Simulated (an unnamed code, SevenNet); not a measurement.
For SnO2 (P4₂/mnm, No. 136; start mp-550172), the machine-learned potential SevenNet-l3i5 (trained on PBE and PBE+U data) gives:

```
Quantity               Value
-------------------  -------
lattice parameter a  4.830 Å
c axis length        3.243 Å
```

What does PBEsol (plane waves, PAW; the unnamed code) give for the same quantities?


- lattice constant a: 4.770 Å (falls by 1.2 %)
- lattice parameter c: 3.212 Å (drops by 1.0 %)

Changes are worked out from the printed values.

Unless a cell is named, each level is at its own relaxed cell (SevenNet-l3i5 12.61, PBEsol 12.18 Å³/atom).

Caveats: the start was a slightly orthorhombic (Pnnm) cell, which relaxed to the tetragonal rutile structure at both levels. The unnamed code's density-functional and Hartree–Fock values are scalar-relativistic unless marked +SOC, with PAW data made under PBE.

The start mp-550172 is a Materials Project structure; the relaxed rutile phase is that of the mineral cassiterite.
